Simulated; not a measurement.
The reference is AlAs in the zinc blende structure (space group F-43m, No. 216; a = 5.6747 Å).

Now apply this change: every As is replaced by N, then cell and atoms are relaxed.

Levels (PAW): PBEsol (420 eV, no spin-orbit coupling); HSE06+SOC (420 eV, noncollinear with spin-orbit coupling).

The geometry is relaxed with PBEsol.

| Quantity | Result |
|---|---|
| PBEsol lowest conduction level above the VBM at special points | X 3.19 eV; Γ 4.06 eV; K 5.04 eV |

With HSE06+SOC at the same geometry, the valence-band top at Γ (three highest Kramers pairs, from the VBM) amounts to 0.00, 0.00, -0.02 eV; the lowest conduction level above the VBM at special points changes from X 3.19 eV; Γ 4.06 eV; K 5.04 eV to X 4.54 eV; Γ 5.49 eV; K 6.47 eV.

Single points use the geometry relaxed with PBEsol. The hybrid gap comes from the SCF mesh plus the semilocal run's edge points and a few special points and is an upper bound. Differences between runs with and without spin-orbit coupling are approximate. The levels and masses belong to the bands next to the band gap. No phonon test of stability was made. This is not the structure that AlN has at room temperature and ambient pressure.
